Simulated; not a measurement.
Step 2 of the relaxation of Ni on the Al site + N vacancy in wurtzite AlN, charge −1: positions (Å) and forces (eV/Å). These are PBE, PAW (plane waves to 420 eV) values and carry that method's errors. 2×2×2 shifted k-points, spin-polarised from a moment of 1 μB. The relaxation began from the geometry relaxed at the charge before, with small random moves.

```
95
Lattice="9.3908 0.0000 0.0000 0.0000 10.8435 0.0000 0.0000 0.0000 10.0363" Properties=species:S:1:pos:R:3:forces:R:3 pbc="T T T"
Ni     0.0453     1.8050     5.1577    0.0446    0.1309    1.2547
Al     0.0091     3.5989     2.4998   -0.1946   -0.2860    0.4593
Al     1.5440     0.9036     2.5033    0.0740    0.3980    0.4917
Al     1.5553     4.5054     4.9903   -0.1489   -0.3310    0.3302
N     -0.0017     1.8066     1.8335    0.2454    0.0955    0.0474
N      0.0061     3.6496     4.3994   -0.4753    0.8439   -0.2537
N      1.6142     0.8820     4.4235    0.4823   -0.5639   -0.7138
N      1.5586     4.5050     1.8825    0.1977    0.2168   -0.0972
Al     0.0015     1.7971     9.9558    0.0623    0.2883    0.2443
Al    -0.0173     3.5398     7.4440    0.2025    0.1835   -0.3634
Al     1.4745     0.9350     7.4200    0.4229    0.0386   -0.0914
Al     1.5595     4.5131     9.9980   -0.0176   -0.1242   -0.0316
N      0.0064     3.6181     9.3566   -0.1866   -0.1255    0.5049
N      1.5603     0.9033     9.3671    0.1383    0.0825    0.1495
N      1.5468     4.5157     6.9310    0.4573   -0.2003   -0.2334
Al     0.0062     7.2111     5.0059   -0.0270    0.1857   -0.0129
Al     0.0064     9.0412     2.4967   -0.0408    0.0449    0.0244
Al     1.5643     6.3117     2.4998   -0.0052    0.0028    0.0099
Al     1.5528     9.9536     4.9916    0.2602    0.2517    0.3674
N      0.0007     7.2287     1.9077    0.0296   -0.0561    0.0127
N      0.0171     9.0256     4.4136   -0.2745   -0.1900   -0.1630
N      1.5748     6.3147     4.4174    0.0743    0.2346   -0.1200
N      1.5638     9.9554     1.8882    0.0959   -0.3050   -0.0106
Al     0.0013     7.2258    10.0309    0.0773    0.0926   -0.0758
Al     0.0112     9.0421     7.5005   -0.1776    0.1389    0.2028
Al     1.5661     6.3154     7.5091   -0.1613   -0.0136    0.1245
Al     1.5644     9.9526    10.0109    0.0511    0.0305   -0.1565
N      0.0057     7.2372     6.9231   -0.0332   -0.1441   -0.0529
N      0.0066     9.0345     9.4353   -0.0305   -0.1268   -0.1600
N      1.5671     6.3224     9.4285    0.0340    0.1289    0.0380
N      1.5689     9.9478     6.9411   -0.0026   -0.3611   -0.4233
Al     3.1266     1.7911     5.0176   -0.1765    0.2617   -0.2890
Al     3.1247     3.6121     2.4954    0.0249   -0.1090    0.0779
Al     4.7017     0.9123     2.5009   -0.0207    0.0699    0.0588
Al     4.6867     4.5094     5.0016    0.1946    0.0439    0.1294
N      3.1350     1.8081     1.8791   -0.0899   -0.0326    0.1141
N      3.1437     3.6272     4.4159   -0.1957   -0.2528   -0.2154
N      4.7016     0.9249     4.4189    0.2304   -0.0598   -0.1562
N      4.6961     4.5197     1.9043    0.0060    0.0371   -0.0143
Al     3.1327     1.8067    10.0089   -0.1723   -0.1303   -0.1808
Al     3.1330     3.5947     7.5173   -0.2715    0.2121   -0.2844
Al     4.7088     0.9030     7.5063   -0.1266    0.0058   -0.0400
Al     4.6937     4.5161    10.0282    0.0769   -0.0328   -0.0780
N      3.1251     1.8036     6.9088    0.1160    0.0345    0.3368
N      3.1352     3.6135     9.4144    0.0295    0.0501    0.2166
N      4.7007     0.9057     9.4119   -0.0051   -0.0597    0.2259
N      4.7025     4.5101     6.9272   -0.2249    0.1777   -0.1173
Al     3.1349     7.2244     5.0146   -0.0323    0.1049   -0.0877
Al     3.1314     9.0464     2.5041   -0.0835    0.0081    0.0386
Al     4.7016     6.3262     2.5043   -0.0829    0.0201    0.0412
Al     4.7034     9.9586     4.9966   -0.0006    0.0386    0.1647
N      3.1278     7.2320     1.9080    0.0679   -0.0430    0.0111
N      3.1455     9.0308     4.4190   -0.0903   -0.1224   -0.0551
N      4.7016     6.3210     4.4244   -0.0241    0.0606   -0.0959
N      4.7012     9.9429     1.9064   -0.0206    0.0026   -0.0141
Al     3.1311     7.2301    10.0319   -0.0580    0.0616   -0.0912
Al     3.1317     9.0403     7.5165    0.0333    0.1956   -0.0272
Al     4.6949     6.3204     7.5208    0.0494    0.0248   -0.0223
Al     4.7002     9.9433    10.0289   -0.0162    0.0824   -0.1358
N      3.1287     7.2280     6.9306    0.0921   -0.0527   -0.0652
N      3.1364     9.0399     9.4275   -0.0018   -0.0922    0.1649
N      4.6976     6.3283     9.4338    0.0060   -0.0315    0.0648
N      4.7020     9.9441     6.9240   -0.0160   -0.1532   -0.1362
Al     6.3035     1.8388     4.9833    0.0470   -0.7023    0.4344
Al     6.2673     3.6090     2.4930    0.0445   -0.0114    0.0818
Al     7.8592     0.9297     2.4911   -0.1142   -0.1243    0.7887
Al     7.8321     4.5239     5.0179    0.4548   -0.6900   -0.3465
N      6.2711     1.8055     1.8782   -0.0746    0.0385    0.0796
N      6.2517     3.6105     4.4222    0.0938    0.6087   -0.3696
N      7.8137     0.9020     4.4306   -0.5730   -0.4540   -0.7715
N      7.8327     4.5091     1.8884   -0.0979    0.1892   -0.0575
Al     6.2719     1.8068    10.0045    0.0669   -0.0481   -0.1547
Al     6.2535     3.6120     7.4991    0.4367   -0.0230    0.1889
Al     7.8922     0.9711     7.4209    0.1472   -0.4908   -0.1136
Al     7.8273     4.5188    10.0102    0.1705   -0.2022   -0.0908
N      6.2846     1.8028     6.9377   -0.4966    0.4021   -0.4623
N      6.2616     3.6167     9.4264   -0.0883    0.1126   -0.0962
N      7.8369     0.9156     9.3623   -0.1250   -0.2348    0.2559
N      7.8442     4.5202     6.9150   -0.6363    0.2047    0.2322
Al     6.2587     7.2356     5.0131    0.0996    0.0220   -0.0005
Al     6.2709     9.0506     2.5015    0.0770   -0.0105    0.0632
Al     7.8296     6.3184     2.5081    0.0183   -0.1130   -0.0320
Al     7.8310     9.9524     4.9984    0.3750    0.5244    0.1249
N      6.2658     7.2337     1.9127   -0.0177   -0.0014   -0.0543
N      6.2745     9.0432     4.4211   -0.2511   -0.2333   -0.1821
N      7.8183     6.3227     4.4214   -0.0739    0.2987   -0.0714
N      7.8341     9.9499     1.8893   -0.0115   -0.0516    0.0054
Al     6.2643     7.2334    10.0320    0.0194    0.0102   -0.0485
Al     6.2729     9.0444     7.5136   -0.0699    0.1888    0.0260
Al     7.8279     6.3319     7.5167    0.1996   -0.1917    0.0009
Al     7.8366     9.9440    10.0121   -0.0437    0.2510   -0.1910
N      6.2658     7.2332     6.9345   -0.1244   -0.0525   -0.1223
N      6.2626     9.0391     9.4283    0.0362   -0.0557    0.1089
N      7.8302     6.3279     9.4315   -0.0929    0.0670    0.0092
N      7.8282     9.9510     6.9240    0.2135   -0.1085   -0.0752
```

The cell's energy here lies 0.55 eV above the relaxed end, reached after 6 steps.
